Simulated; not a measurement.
PrNi (Cmcm, No. 63), treated with PBEsol (PAW).

Numerical settings: plane-wave cutoff 500 eV, 16×16×14 k mesh (along the axes of the cell as run), Fermi–Dirac smearing 0.1 eV, spin-polarised start, scalar-relativistic PAW data made under PBE.

Cell (relaxed at this level):

```xyz
4
Lattice="1.8351 -5.1438 0.0000 1.8351 5.1438 0.0000 0.0000 0.0000 4.1370" Properties=species:S:1:pos:R:3 pbc="T T T"
Pr     1.8351    -1.4216     3.1027
Pr     1.8351     1.4216     1.0342
Ni     1.8351    -4.3608     3.1027
Ni     1.8351     4.3608     1.0342
```

Task: Predict the magnetic moment (largest site, within a sphere).

Result: 
- magnetic moment (largest site, within a sphere): 1.96 μB

The run finds no gap.

Note: the magnetic order was assumed, not searched for or taken from measurement; the 4f shell is treated without U or exact exchange, so its levels and filling can be wrong; the volume lies 11 % below that of the published cell.

Moments are spin moments.

Spin–orbit coupling is not included.

The program is a quantum-chemistry and plane-wave code.
